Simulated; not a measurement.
# Step by step: formation energy of the neutral Ti_i + V_Sr in SrTiO3 (I4/mcm)

This concerns the formation energy of the neutral Ti_i + V_Sr in SrTiO3 (I4/mcm). Reaction: Ti (hcp) + 16 SrTiO3 (I4/mcm) → cell A + Sr (fcc).

A: a supercell of 80 sites of SrTiO3 (I4/mcm) with one empty Sr site amid 12 O; Ti off the lattice sites (5 O at 1.90–2.00 Å); the closest two of these centres are 1.1 Å apart; atoms over 4.5 Å from these centres sit 0.16 Å off their sites on average, so the host itself has distorted; the host is a cell whose start was taken from, or built on, an entry of a structure database, and that this text hasn't matched to a measured one; partly filled levels (a metallic host or states in the gap) with PBE; spin state with PBE: run without spin.

Method: PAW, neutral cells at 0 K with nuclei at rest, on structures from PBE. The program runs with its default PAW set. Other levels take these structures. The lattices are those relaxed with PBE, so at other levels the solids can be strained. Larger cells are relaxed from a start prepared with the learned potential CHGNet, on a coarser mesh till forces fall under 0.03 eV/Å, which some starts already meet. A dispersion term (D3(BJ), or D4 for r2SCAN) was computed beside these levels and is taken off wherever the name lacks it. The PAW files were made for PBE and serve at the other functionals too. Space groups of crystals are read within 0.01 Å. Mesh and cell size may move defect energies by 0.1 eV or more. The value holds for the reservoirs listed; other chemical potentials shift it. The host distorts throughout a defect's cell, so the value holds the energy of that distortion too.

Total energies of the cells in eV, at zero smearing width. They compare only within one column; the weights balance every element.

```tsv
cell	atoms	weight	r2SCAN
A: SrTiO3:Ti_i + V_Sr	80	+1	-123341.45273
Sr (fcc)	1	+1	-3555.11296
Ti (hcp)	2	−1/2	-5008.73695
SrTiO3 (I4/mcm)	80	−1	-124395.30361
```

r2SCAN: (-123341.45273) + (-3555.11296) − 1/2 × (-5008.73695) − (-124395.30361) = 3.106 eV.
